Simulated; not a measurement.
## A computed series for hypothetical CsCl type InP: response to strain

Base system: InP in the CsCl type structure (space group Pm-3m, No. 221; a = 3.449 Å; a hypothetical phase, not in the database extracts checked; relaxed with 0.1 eV smearing). Axes: x, y, z lie along the cube axes.

Strains are applied to the cell and any free atomic positions relax; under biaxial strain the out-of-plane vector relaxes too; under stress the whole cell relaxes.

Method: DFT with PBE, PAW potentials and a 420 eV plane-wave cutoff, no SOC.

Notes on the quantities. energy relative to the base: free energy F; pressure: mean of the normal stresses, compression positive.

```csv
variant,shortest interatomic distance,energy relative to the base,space group,pressure
base,2.987 Å,0 meV/atom,Pm-3m (No. 221),0.0 GPa
"biaxial strain +0.32 %, plane normal [001], relaxed out of plane",2.988 Å,0.0 meV/atom,P4/mmm (No. 123),0.0 GPa
"biaxial strain +1.63 %, plane normal [001], relaxed out of plane",2.989 Å,+0.2 meV/atom,P4/mmm (No. 123),0.1 GPa
isotropic strain −5.19 %,2.832 Å,+120 meV/atom,Pm-3m (No. 221),14.8 GPa
uniaxial strain ε_yy = +1.17 %,2.999 Å,+0.6 meV/atom,P4/mmm (No. 123),-0.7 GPa
uniaxial strain ε_yy = +3.41 %,3.022 Å,+4.8 meV/atom,P4/mmm (No. 123),-1.9 GPa
"uniaxial stress, 0.5 GPa compression along z",3.005 Å,-2.8 meV/atom,P4/mmm (No. 123),–
tensor shear ε_yz = +1.11 %,2.965 Å,+0.3 meV/atom,Cmmm (No. 65),0.0 GPa
tensor shear ε_xy = +0.98 %,2.968 Å,+0.2 meV/atom,Cmmm (No. 65),0.0 GPa
tensor shear ε_xy = −0.69 %,2.974 Å,+0.1 meV/atom,Cmmm (No. 65),0.0 GPa
```

Under the 0.5 GPa uniaxial stress the cell left the cubic structure for a strongly tetragonal one (a = 3.633 Å, c = 3.118 Å) that lies lower in energy than the base, so that row is not a small elastic response, and the cubic base is not the lowest state of this cell. Stability under load was not tested beyond the relaxation. The final runs are not spin-polarised.
